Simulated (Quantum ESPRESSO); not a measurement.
**A self-consistent single point of VBiO4 (Pbcn, 24 atoms in the cell) with Quantum ESPRESSO**

Method: LDA (PW92), PseudoDojo standard norm-conserving (LDA) pseudopotentials (plane waves; Quantum ESPRESSO).

This input was run:

```fortran
&CONTROL
  calculation = 'scf'
  prefix = 'pwscf'
  outdir = './tmp'
  pseudo_dir = './'
  tprnfor = .true.
  tstress = .true.
/
&SYSTEM
  ibrav = 0
  nat = 24
  ntyp = 3
  ecutwfc = 85
  occupations = 'fixed'
  nbnd = 110
/
&ELECTRONS
  conv_thr = 1e-10
  mixing_beta = 0.4
/
ATOMIC_SPECIES
V     50.9415  V.upf
Bi   208.9804  Bi.upf
O     15.9990  O.upf
CELL_PARAMETERS {bohr}
   9.44677869     0.00000000     0.00000000
   0.00000000    22.29214100     0.00000000
   0.00000000     0.00000000     9.93261027
ATOMIC_POSITIONS {crystal}
V     0.00000000    0.60578000    0.75000000
V     0.00000000    0.39422000    0.25000000
V     0.50000000    0.89422000    0.25000000
V     0.50000000    0.10578000    0.75000000
Bi    0.00000000    0.88415000    0.75000000
Bi    0.00000000    0.11585000    0.25000000
Bi    0.50000000    0.61585000    0.25000000
Bi    0.50000000    0.38415000    0.75000000
O     0.24408000    0.96608000    0.08114000
O     0.75592000    0.03392000    0.91886000
O     0.25592000    0.53392000    0.58114000
O     0.74408000    0.46608000    0.41886000
O     0.74408000    0.53392000    0.91886000
O     0.25592000    0.46608000    0.08114000
O     0.75592000    0.96608000    0.41886000
O     0.24408000    0.03392000    0.58114000
O     0.64935000    0.80634000    0.04391000
O     0.35065000    0.19366000    0.95609000
O     0.85065000    0.69366000    0.54391000
O     0.14935000    0.30634000    0.45609000
O     0.14935000    0.69366000    0.95609000
O     0.85065000    0.30634000    0.04391000
O     0.35065000    0.80634000    0.45609000
O     0.64935000    0.19366000    0.54391000
K_POINTS {automatic}
3 2 3  0 0 0
```

Output (repeated stretches shortened):

```
     Message from routine setup:
     using ibrav=0 with symmetry is DISCOURAGED, use correct ibrav instead
     G-vector sticks info
     --------------------
     sticks:   dense  smooth     PW     G-vecs:    dense   smooth      PW
     Sum        5693    5693   1531               221411   221411   30869

     bravais-lattice index     =            0
     lattice parameter (alat)  =       9.4468  a.u.
     unit-cell volume          =    2091.6977 (a.u.)^3
     number of atoms/cell      =           24
     number of atomic types    =            3
     number of electrons       =       208.00
     number of Kohn-Sham states=          110
     kinetic-energy cutoff     =      85.0000  Ry
     charge density cutoff     =     340.0000  Ry
     scf convergence threshold =      1.0E-10
     mixing beta               =       0.4000
     number of iterations used =            8  plain     mixing
     Exchange-correlation= SLA  PW   NOGX NOGC
                           (   1   4   0   0   0   0   0)

     crystal axes: (cart. coord. in units of alat)
               a(1) = (   1.000000   0.000000   0.000000 )
               a(2) = (   0.000000   2.359761   0.000000 )
               a(3) = (   0.000000   0.000000   1.051428 )

     reciprocal axes: (cart. coord. in units 2 pi/alat)
               b(1) = (  1.000000  0.000000  0.000000 )
               b(2) = (  0.000000  0.423772  0.000000 )
               b(3) = (  0.000000  0.000000  0.951087 )

     ./V.upf
     Pseudo is Norm-conserving + core correction, Zval = 13.0
     Using radial grid of 1518 points,  6 beta functions with:

     ./Bi.upf
     Pseudo is Norm-conserving + core correction, Zval = 15.0
     Using radial grid of 1456 points,  8 beta functions with:

     ./O.upf
     Pseudo is Norm-conserving + core correction, Zval =  6.0
     Using radial grid of  926 points,  5 beta functions with:

     atomic species   valence    mass     pseudopotential
   [... lines left out ...]
        20        O      tau(  20) = (   0.1493500   0.7228892   0.4795459  )
        21        O      tau(  21) = (   0.1493500   1.6368719   1.0052601  )
        22        O      tau(  22) = (   0.8506500   0.7228892   0.0461682  )
        23        O      tau(  23) = (   0.3506500   1.9027698   0.4795459  )
        24        O      tau(  24) = (   0.6493500   0.4569913   0.5718824  )

     number of k points=     8
                       cart. coord. in units 2pi/alat
        k(    1) = (   0.0000000   0.0000000   0.0000000), wk =   0.1111111
        k(    2) = (   0.0000000   0.0000000   0.3170291), wk =   0.2222222
        k(    3) = (   0.0000000  -0.2118859   0.0000000), wk =   0.1111111
        k(    4) = (   0.0000000  -0.2118859   0.3170291), wk =   0.2222222
        k(    5) = (   0.3333333   0.0000000   0.0000000), wk =   0.2222222
        k(    6) = (   0.3333333   0.0000000   0.3170291), wk =   0.4444444
        k(    7) = (   0.3333333  -0.2118859   0.0000000), wk =   0.2222222
        k(    8) = (   0.3333333  -0.2118859   0.3170291), wk =   0.4444444

     Dense  grid:   221411 G-vectors     FFT dimensions: (  60, 144,  60)

     Initial potential from superposition of free atoms

     starting charge     207.9937, renormalised to     208.0000
     Self-consistent Calculation

     iteration #  1     ecut=    85.00 Ry     beta= 0.40
     Davidson diagonalization with overlap
     ethr =  1.00E-02,  avg # of iterations =  2.0

     total energy              =   -1769.62871906 Ry
     estimated scf accuracy    <       9.39562898 Ry

     iteration #  2     ecut=    85.00 Ry     beta= 0.40
     Davidson diagonalization with overlap
     ethr =  4.52E-03,  avg # of iterations =  5.0

     total energy              =   -1770.24980276 Ry
     estimated scf accuracy    <      15.41819401 Ry

     iteration #  3     ecut=    85.00 Ry     beta= 0.40
     Davidson diagonalization with overlap
     ethr =  4.52E-03,  avg # of iterations =  3.2

     total energy              =   -1772.39669737 Ry
     estimated scf accuracy    <       0.24839359 Ry

   [... 20 blocks of this kind left out ...]

     iteration # 24     ecut=    85.00 Ry     beta= 0.40
     Davidson diagonalization with overlap
     ethr =  1.64E-12,  avg # of iterations =  5.0

     total energy              =   -1772.67966323 Ry
     estimated scf accuracy    <          7.4E-10 Ry

     iteration # 25     ecut=    85.00 Ry     beta= 0.40
     Davidson diagonalization with overlap
     ethr =  3.56E-13,  avg # of iterations =  5.8
     End of self-consistent calculation

          k = 0.0000 0.0000 0.0000 ( 27659 PWs)   bands (ev):

   -55.3171 -55.3171 -55.3159 -55.3159 -29.6658 -29.6655 -29.6638 -29.6631
   -29.6583 -29.6580 -29.6522 -29.6514 -29.5621 -29.5620 -29.5611 -29.5610
   -13.4982 -13.4949 -13.4717 -13.4604 -13.4571 -13.4477 -13.4235 -13.4097
   -13.3915 -13.3914 -13.3744 -13.3734 -13.3722 -13.3715 -13.3628 -13.3505
   -13.3330 -13.3244 -13.3243 -13.3067  -9.9050  -9.7355  -8.7214  -8.3273
    -8.2876  -8.2356  -8.1758  -8.1649  -7.9667  -7.9506  -7.8767  -7.8108
    -7.7967  -7.7798  -7.7478  -7.7211  -2.1572  -1.3841  -1.1213  -0.3192
     3.1044   3.1071   3.1533   3.1594   3.3071   3.8369   3.8461   3.9613
     4.0084   4.1696   4.2466   4.2535   4.3383   4.4870   4.5768   4.5771
     4.6832   4.8813   5.0463   5.1208   5.1897   5.2459   5.3594   5.3750
     5.4899   5.6145   5.6437   5.8206   5.9363   6.0067   6.0500   6.2796
     6.3719   6.4265   6.4429   6.5219   6.6120   6.6642   6.8335   7.0263
     7.0564   7.1095   7.1430   7.1571   7.2079   7.5393   7.5779   7.5948
    10.9577  10.9879  11.0188  11.3617  11.4296  11.4727

          k = 0.0000 0.0000 0.3170 ( 27687 PWs)   bands (ev):

   -55.3168 -55.3168 -55.3162 -55.3162 -29.6663 -29.6660 -29.6656 -29.6651
   -29.6556 -29.6550 -29.6525 -29.6524 -29.5619 -29.5618 -29.5614 -29.5613
   -13.4936 -13.4920 -13.4772 -13.4704 -13.4362 -13.4344 -13.4052 -13.4004
   -13.3926 -13.3881 -13.3851 -13.3746 -13.3698 -13.3670 -13.3516 -13.3499
   -13.3474 -13.3449 -13.3359 -13.3275  -9.5828  -9.4225  -8.8210  -8.7323
    -8.4861  -8.2670  -8.1704  -8.0864  -8.0645  -8.0400  -7.9296  -7.8510
    -7.7964  -7.7468  -7.7241  -7.7189  -1.6856  -1.2381  -1.1143  -0.7718
     2.8565   2.9539   3.3408   3.4272   3.4698   3.6534   3.6665   3.7979
     3.8357   4.3365   4.4093   4.5472   4.5866   4.8246   4.8342   4.9063
     4.9118   5.0058   5.0658   5.1171   5.1231   5.2143   5.2751   5.3054
     5.4209   5.4593   5.5468   5.7019   5.7341   5.7875   5.9450   6.1896
     6.2755   6.3501   6.4229   6.4248   6.4492   6.6417   6.6914   6.8940
   [... lines left out ...]
     highest occupied, lowest unoccupied level (ev):     8.0357   10.6087
!    total energy              =   -1772.67966323 Ry
   [... lines left out ...]
     atom   12 type  3   force =     0.00678512   -0.00089913   -0.00252470
     atom   13 type  3   force =     0.00678512    0.00089913   -0.00252470
     atom   14 type  3   force =    -0.00678512   -0.00089913    0.00252470
     atom   15 type  3   force =    -0.00678512   -0.00089913   -0.00252470
     atom   16 type  3   force =     0.00678512    0.00089913    0.00252470
     atom   17 type  3   force =    -0.00385093    0.00391714    0.00579040
     atom   18 type  3   force =     0.00385093   -0.00391714   -0.00579040
     atom   19 type  3   force =     0.00385093   -0.00391714    0.00579040
     atom   20 type  3   force =    -0.00385093    0.00391714   -0.00579040
     atom   21 type  3   force =    -0.00385093   -0.00391714   -0.00579040
     atom   22 type  3   force =     0.00385093    0.00391714    0.00579040
     atom   23 type  3   force =     0.00385093    0.00391714   -0.00579040
     atom   24 type  3   force =    -0.00385093   -0.00391714    0.00579040

     Total force =     0.034869     Total SCF correction =     0.000003

          total   stress  (Ry/bohr**3)                   (kbar)     P=      -25.05
  -0.00017370   0.00000000   0.00000000          -25.55        0.00        0.00
   0.00000000  -0.00015741   0.00000000            0.00      -23.16        0.00
   0.00000000   0.00000000  -0.00017967            0.00        0.00      -26.43

   JOB DONE.
```

The run converged in 25 iterations.

The starting cell comes from a database of computed structures (which also holds hypothetical and non-ambient phases and stackings), without a prior relaxation at this level. Its lattice was rescaled by a random factor within 2.5 % of one. Spin-orbit coupling is off.

Cost on one core of a shared machine: roughly 20 min.
